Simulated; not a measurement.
The parent structure is HgSe in the zinc blende structure (space group F-43m, No. 216; a = 6.2600 Å). Axes: x, y, z lie along the cube axes.

Computed with PBE/PAW, scalar-relativistic without spin-orbit coupling.

Strains are applied to the cell and any free atomic positions relax; under biaxial strain the out-of-plane vector relaxes too.

One change was made to it. Results:

The pressure (mean of the normal stresses, compression positive) goes from zero to -1.0 GPa; the shortest interatomic distance increases by 0.7 pm, from 271.1 pm to 271.8 pm.

Task: Which of these changes matches the shifts?
A) biaxial strain +0.42 %, plane normal [111], relaxed out of plane
B) biaxial strain +2.08 %, plane normal [111], relaxed out of plane
C) biaxial strain −2.08 %, plane normal [111], relaxed out of plane
D) biaxial strain −0.42 %, plane normal [111], relaxed out of plane

Result: B, biaxial strain +2.08 %, plane normal [111], relaxed out of plane. For comparison, the pressure in the other runs: biaxial strain −2.08 %, plane normal [111], relaxed out of plane gives 1.1 GPa; biaxial strain +0.42 %, plane normal [111], relaxed out of plane gives -0.2 GPa; biaxial strain −0.42 %, plane normal [111], relaxed out of plane gives 0.2 GPa.

No phonon test of stability was made. All final runs are without spin polarisation. Gaps under 0.05 eV, about the width of the smearing, are given as zero.
